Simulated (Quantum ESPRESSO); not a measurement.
Output of a Quantum ESPRESSO run (abridged):

```
     file O.pbe-n-kjpaw_psl.0.1.UPF: wavefunction(s)  2P renormalized
     G-vector sticks info
     --------------------
     sticks:   dense  smooth     PW     G-vecs:    dense   smooth      PW
     Sum        2469    1229    365                60161    21285    3379

     bravais-lattice index     =            6
     lattice parameter (alat)  =       8.3987  a.u.
     unit-cell volume          =     386.0013 (a.u.)^3
     number of atoms/cell      =            6
     number of atomic types    =            2
     number of electrons       =        54.00
     number of Kohn-Sham states=           32
     kinetic-energy cutoff     =      55.0000  Ry
     charge density cutoff     =     440.0000  Ry
     scf convergence threshold =      1.0E-10
     mixing beta               =       0.2000
     number of iterations used =            8  plain     mixing
     Exchange-correlation= SLA  PW   PBX  PBC
                           (   1   4   3   4   0   0   0)

     crystal axes: (cart. coord. in units of alat)
               a(1) = (   1.000000   0.000000   0.000000 )
               a(2) = (   0.000000   1.000000   0.000000 )
               a(3) = (   0.000000   0.000000   0.651547 )

     reciprocal axes: (cart. coord. in units 2 pi/alat)
               b(1) = (  1.000000  0.000000  0.000000 )
               b(2) = (  0.000000  1.000000  0.000000 )
               b(3) = (  0.000000  0.000000  1.534809 )

     ./mn_pbe_v1.5.uspp.F.UPF
     Pseudo is Ultrasoft + core correction, Zval = 15.0
     Using radial grid of  859 points,  6 beta functions with:
     Q(r) pseudized with  8 coefficients,  rinner =    0.950   0.950   0.950
                                                       0.950   0.950

     ./O.pbe-n-kjpaw_psl.0.1.UPF
     Pseudo is Projector augmented-wave + core cor, Zval =  6.0
     Shape of augmentation charge: BESSEL
     Using radial grid of 1095 points,  4 beta functions with:
   [... lines left out ...]
         6        O      tau(   6) = (   0.8049200   0.1950800   0.3257735  )

   Crystallographic axes

     site n.     atom                  positions (cryst. coord.)
         1        Mn     tau(   1) = (  0.0000000  0.0000000  0.0000000  )
         2        Mn     tau(   2) = (  0.5000000  0.5000000  0.5000000  )
         3        O      tau(   3) = (  0.3049200  0.3049200  0.0000000  )
         4        O      tau(   4) = (  0.6950800  0.6950800  0.0000000  )
         5        O      tau(   5) = (  0.1950800  0.8049200  0.5000000  )
         6        O      tau(   6) = (  0.8049200  0.1950800  0.5000000  )

     number of k points=    24  Gaussian smearing, width (Ry)=  0.0200
                       cart. coord. in units 2pi/alat
        k(    1) = (   0.0000000   0.0000000   0.0000000), wk =   0.0057143
        k(    2) = (   0.0000000   0.0000000   0.2192584), wk =   0.0114286
        k(    3) = (   0.0000000   0.0000000   0.4385168), wk =   0.0114286
   [... 21 lines left out ...]

     Dense  grid:    60161 G-vectors     FFT dimensions: (  60,  60,  40)

     Smooth grid:    21285 G-vectors     FFT dimensions: (  40,  40,  30)

     Initial potential from superposition of free atoms

     starting charge      52.9998, renormalised to      54.0000
     Self-consistent Calculation

     iteration #  1     ecut=    55.00 Ry     beta= 0.20
     Davidson diagonalization with overlap

---- Real-time Memory Report at c_bands before calling an iterative solver
           243 MiB given to the printing process from OS
           113 MiB allocation reported by mallinfo(arena+hblkhd)
------------------
     ethr =  1.00E-02,  avg # of iterations =  2.0

     total energy              =    -588.64823239 Ry
     estimated scf accuracy    <       4.78957693 Ry

     total magnetization       =     6.00 Bohr mag/cell
     absolute magnetization    =     6.18 Bohr mag/cell

     iteration #  2     ecut=    55.00 Ry     beta= 0.20
     Davidson diagonalization with overlap

---- Real-time Memory Report at c_bands before calling an iterative solver
           334 MiB given to the printing process from OS
           147 MiB allocation reported by mallinfo(arena+hblkhd)
------------------
     ethr =  8.87E-03,  avg # of iterations =  2.4

     total energy              =    -589.04234204 Ry
   [... lines left out ...]
------------------
     ethr =  1.19E-11,  avg # of iterations =  4.0

     total energy              =    -589.23841769 Ry
     estimated scf accuracy    <          2.6E-10 Ry

     total magnetization       =     5.98 Bohr mag/cell
     absolute magnetization    =     6.20 Bohr mag/cell

     iteration # 22     ecut=    55.00 Ry     beta= 0.20
     Davidson diagonalization with overlap

---- Real-time Memory Report at c_bands before calling an iterative solver
           344 MiB given to the printing process from OS
           157 MiB allocation reported by mallinfo(arena+hblkhd)
------------------
     ethr =  4.83E-13,  avg # of iterations =  3.6

     Magnetic moment per site  (integrated on atomic sphere of radius R)
     atom   1 (R=0.176)  charge= 11.6908  magn=  2.4408
     atom   2 (R=0.176)  charge= 11.6908  magn=  2.4408
     atom   3 (R=0.176)  charge=  5.2461  magn=  0.0734
     atom   4 (R=0.176)  charge=  5.2461  magn=  0.0734
     atom   5 (R=0.176)  charge=  5.2461  magn=  0.0734
     atom   6 (R=0.176)  charge=  5.2461  magn=  0.0734
     End of self-consistent calculation

 ------ SPIN UP ------------

          k = 0.0000 0.0000 0.0000 (  2629 PWs)   bands (ev):

   -71.6853 -71.6830 -40.4164 -40.4097 -40.3551 -40.3551 -40.2854 -40.2854
    -9.4854  -7.7136  -7.3446  -7.3446   2.4894   3.1413   3.8230   4.5977
     4.5977   6.3631   6.3631   6.9177   7.5649   7.7051   7.8262   7.8262
     7.9898   8.6975   9.1534   9.1534   9.7048  10.0354  10.1907  12.9409

     occupation numbers
     1.0000   1.0000   1.0000   1.0000   1.0000   1.0000   1.0000   1.0000
     1.0000   1.0000   1.0000   1.0000   1.0000   1.0000   1.0000   1.0000
     1.0000   1.0000   1.0000   1.0000   1.0000   1.0000   1.0000   1.0000
     1.0000   1.0000   1.0000   1.0000   0.9999   0.9735   0.8701   0.0000

          k = 0.0000 0.0000 0.2193 (  2645 PWs)   bands (ev):

   -71.6838 -71.6817 -40.4344 -40.4284 -40.3520 -40.3520 -40.2844 -40.2844
    -9.2958  -7.6594  -7.3763  -7.3763   2.7595   3.3262   4.0476   4.4672
     4.4672   6.1179   6.6658   6.6658   7.0016   7.4355   7.4355   7.7361
     8.1023   8.7071   9.4610   9.4709   9.4709  10.1000  10.4239  12.5567

     occupation numbers
     1.0000   1.0000   1.0000   1.0000   1.0000   1.0000   1.0000   1.0000
     1.0000   1.0000   1.0000   1.0000   1.0000   1.0000   1.0000   1.0000
     1.0000   1.0000   1.0000   1.0000   1.0000   1.0000   1.0000   1.0000
     1.0000   1.0000   1.0000   1.0000   1.0000   0.9450   0.4659   0.0000

   [... 22 blocks of this kind left out ...]

 ------ SPIN DOWN ----------

          k = 0.0000 0.0000 0.0000 (  2629 PWs)   bands (ev):

   -68.4212 -68.4184 -37.2466 -37.2381 -37.1737 -37.1737 -37.1067 -37.1067
    -9.3033  -7.5311  -7.1857  -7.1857   3.0123   3.9788   4.7494   5.3842
     5.3842   6.5960   6.5960   6.9768   8.6930   9.3925   9.3925   9.9850
    10.5872  10.8593  11.0048  11.0048  11.1714  12.1894  13.0437  14.3647

     occupation numbers
     1.0000   1.0000   1.0000   1.0000   1.0000   1.0000   1.0000   1.0000
     1.0000   1.0000   1.0000   1.0000   1.0000   1.0000   1.0000   1.0000
     1.0000   1.0000   1.0000   1.0000   1.0000   1.0000   1.0000   0.9860
   [... lines left out ...]
     the Fermi energy is    10.4074 ev
!    total energy              =    -589.23841784 Ry
   [... lines left out ...]
      -> PAW hartree energy AE =     106.42878009 Ry
      -> PAW hartree energy PS =    -105.92318981 Ry
      -> PAW xc energy AE      =     -67.00261147 Ry
      -> PAW xc energy PS      =      28.42933999 Ry
      -> total E_H with PAW    =     161.00968973 Ry
      -> total E_XC with PAW   =    -121.21754134 Ry

     total magnetization       =     5.98 Bohr mag/cell
     absolute magnetization    =     6.20 Bohr mag/cell

     convergence has been achieved in  22 iterations

     Forces acting on atoms (cartesian axes, Ry/au):

     atom    1 type  1   force =     0.00000000    0.00000000    0.00000000
     atom    2 type  1   force =     0.00000000    0.00000000   -0.00000000
     atom    3 type  2   force =     0.00280410    0.00280410    0.00000000
     atom    4 type  2   force =    -0.00280410   -0.00280410    0.00000000
     atom    5 type  2   force =    -0.00280410    0.00280410   -0.00000000
     atom    6 type  2   force =     0.00280410   -0.00280410   -0.00000000

     Total force =     0.007931     Total SCF correction =     0.000005

          total   stress  (Ry/bohr**3)                   (kbar)     P=      -10.13
  -0.00002327   0.00000000   0.00000000           -3.42        0.00        0.00
   0.00000000  -0.00002327   0.00000000            0.00       -3.42        0.00
   0.00000000   0.00000000  -0.00016007            0.00        0.00      -23.55

   JOB DONE.
```

Q: What input produced this log?

A: Other spellings and defaults could give the same log, and not every line can be read from it. The input that was run (DFT, PBE, plane waves, SSSP 1.1.2 efficiency (PBE) pseudopotentials):

```fortran
&CONTROL
  calculation = 'scf'
  prefix = 'mno2'
  outdir = './work'
  pseudo_dir = './'
  verbosity = 'high'
  tprnfor = .true.
  tstress = .true.
/
&SYSTEM
  ibrav = 6
  celldm(1) = 8.3987441417
  celldm(3) = 0.651546972116
  nat = 6
  ntyp = 2
  ecutwfc = 55
  ecutrho = 440
  occupations = 'smearing'
  smearing = 'gaussian'
  degauss = 0.019992
  nspin = 2
  starting_magnetization(1) = 0.267
/
&ELECTRONS
  conv_thr = 1e-10
  mixing_beta = 0.2
/
ATOMIC_SPECIES
Mn    54.9380  mn_pbe_v1.5.uspp.F.UPF
O     15.9990  O.pbe-n-kjpaw_psl.0.1.UPF
ATOMIC_POSITIONS {angstrom}
Mn    0.0000000000    0.0000000000    0.0000000000
Mn    2.2222120000    2.2222120000    1.4478755000
O     1.3551937661    1.3551937661    0.0000000000
O     3.0892302339    3.0892302339    0.0000000000
O     0.8670182339    3.5774057661    1.4478755000
O     3.5774057661    0.8670182339    1.4478755000
K_POINTS {automatic}
5 5 7  0 0 0
```

The starting cell comes from a database of computed structures (which also holds hypothetical and non-ambient phases and stackings), without a prior relaxation at this level. Its lattice was rescaled by a random factor within 2.5 % of one. The magnetic order is the one reached from the typed start; others were not searched systematically.
